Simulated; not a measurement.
**Al2O3 under a change: O vacancy, symmetric start**

Take a 10-atom supercell of Al2O3 in the corundum structure (space group R-3c, No. 167; a = 4.758 Å, c = 12.992 Å (hexagonal axes)) at its relaxed geometry as the base.

It is then changed as follows: one O atom is removed, atoms relaxed at fixed cell.

Computed with r2SCAN, no spin-orbit coupling, earlier PAW set. Settings: 7×7×7 k-points, 0.01 eV Fermi–Dirac smearing.

```csv
quantity,base,changed,shift
pressure,0.0 GPa,-2.8 GPa,-2.8 GPa
energy gained by relaxation,–,0.07 eV,–
largest displacement of a host atom from its site in the perfect cell,–,0.08 Å,–
mean distance from the defect site to its nearest host atoms,1.86 Å,1.77 Å,-0.09 Å
```

Final structure:

```xyz
9
Lattice="4.7577 0.0000 0.0000 -2.3789 4.1203 0.0000 0.0000 -2.7469 4.3308" Properties=species:S:1:pos:R:3 pbc="T T T"
Al    -0.0073     2.7576     0.2487
Al    -0.0073    -0.0107     1.9167
Al     2.3503    -1.3026     4.0567
Al     2.3503     1.3026     2.4394
O     -0.7025     1.2582     3.2474
O      4.0553    -1.2582     3.2487
O      0.9237     1.3734     1.0827
O      3.1161     0.1092     1.0719
O     -1.6416     2.6377     1.0935
```

The cell is small, so the values are those of an ordered compound at a high defect concentration; dilute-limit values will differ. The defect started on the symmetric site and kept its symmetry, so it may sit on a saddle. Seeded moments were not kept for O vacancy. The defect cell is spin-polarised and ends with 0.0 μB.
